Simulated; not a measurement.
Step 6 of a relaxation of a melt-quenched model of amorphous hafnia (Hf18O35). It is a model cell: composition and starting density were chosen by hand, and all elements were melted together.

```
Hf18O35
1.0
    8.81895     0.00000     0.00000
    0.00000     8.81895     0.00000
    0.00000     0.00000     8.81895
Hf O
18 35
Direct
  0.96138   0.20530   0.39222
  0.19644   0.84459   0.36176
  0.42069   0.68081   0.71212
  0.82441   0.70865   0.75061
  0.97007   0.36015   0.98770
  0.24728   0.15324   0.08757
  0.29669   0.47444   0.27805
  0.88771   0.96427   0.07979
  0.77112   0.26099   0.66993
  0.69286   0.91818   0.45904
  0.13173   0.47644   0.61504
  0.71019   0.55540   0.31146
  0.49975   0.84163   0.13790
  0.36608   0.14699   0.50421
  0.57350   0.42906   0.98437
  0.07194   0.05783   0.73947
  0.52523   0.02215   0.82797
  0.15534   0.72820   0.99654
  0.85786   0.06494   0.57303
  0.02174   0.26739   0.62335
  0.37614   0.37578   0.07462
  0.79043   0.35643   0.45307
  0.78076   0.69130   0.51076
  0.29802   0.23527   0.30245
  0.22533   0.59460   0.80614
  0.15208   0.24679   0.89460
  0.30046   0.69887   0.19313
  0.91230   0.74337   0.96337
  0.02943   0.83376   0.21920
  0.87694   0.14775   0.86900
  0.38953   0.80531   0.90627
  0.58586   0.54509   0.77937
  0.76947   0.40501   0.11427
  0.08892   0.44096   0.38962
  0.67802   0.93059   0.99007
  0.45640   0.92573   0.38942
  0.01310   0.19557   0.15818
  0.31723   0.35245   0.58903
  0.51068   0.49429   0.36397
  0.27636   0.65973   0.51539
  0.00368   0.83567   0.70119
  0.80485   0.05250   0.29314
  0.09986   0.51176   0.08507
  0.14455   0.04255   0.47415
  0.59908   0.24483   0.83743
  0.31653   0.03899   0.71262
  0.44291   0.05818   0.04069
  0.57563   0.62437   0.09136
  0.61529   0.84029   0.69800
  0.58353   0.12133   0.58318
  0.69024   0.79040   0.26736
  0.90430   0.48007   0.77197
  0.11058   0.97000   0.96660
```

These are PBE, scalar-relativistic without spin-orbit coupling (plane waves to 420 eV, PAW) values and carry that method's errors. Sampling: the zone centre alone; Fermi-Dirac width 0.02 eV; no spin polarisation.

Question: List the forces that the calculation returns.

Answer: 
```
atom     Fx     Fy     Fz
----  -----  -----  -----
Hf1    0.08  -0.02  -0.15
Hf2    0.42   0.11  -0.28
Hf3    0.00   0.01   0.20
Hf4   -0.23  -0.19   0.05
Hf5   -0.04  -0.02  -0.23
Hf6   -0.01  -0.32  -0.02
Hf7    0.00  -0.34  -0.05
Hf8   -0.14   0.02   0.03
Hf9   -0.25  -0.22   0.23
Hf10   0.05   0.19   0.31
Hf11   0.30  -0.79   0.38
Hf12   0.14   0.10  -0.09
Hf13  -0.14   0.06   0.04
Hf14   0.12   0.04   0.12
Hf15  -0.07  -0.23   0.00
Hf16  -0.17  -0.05  -0.01
Hf17   0.13   0.47  -0.20
Hf18  -0.17   0.13   0.19
O19   -0.04  -0.13  -0.05
O20    0.04   0.11  -0.08
O21    0.03  -0.04   0.04
O22   -0.03   0.08  -0.15
O23    0.01  -0.19   0.02
O24   -0.05   0.00  -0.07
O25   -0.15   0.04  -0.21
O26    0.17   0.33   0.03
O27    0.07   0.00   0.13
O28    0.24   0.04   0.29
O29   -0.13  -0.15   0.01
O30    0.16   0.01  -0.17
O31    0.01  -0.08   0.04
O32   -0.08   0.18  -0.03
O33   -0.13   0.02  -0.05
O34    0.05   0.14  -0.04
O35    0.06  -0.16  -0.06
O36    0.02  -0.04  -0.02
O37    0.02  -0.14   0.11
O38   -0.14   0.20   0.16
O39   -0.18   0.05   0.09
O40    0.06   0.43  -0.15
O41   -0.11  -0.12  -0.09
O42    0.09   0.03  -0.14
O43    0.20   0.36   0.15
O44   -0.05  -0.13  -0.06
O45    0.28   0.15   0.14
O46   -0.10  -0.14  -0.02
O47   -0.18   0.17   0.10
O48   -0.07   0.12   0.02
O49    0.00   0.00  -0.17
O50    0.07   0.04  -0.15
O51    0.10  -0.04  -0.07
O52   -0.15   0.11   0.11
O53   -0.12  -0.22  -0.19
```
(forces in eV/Å)
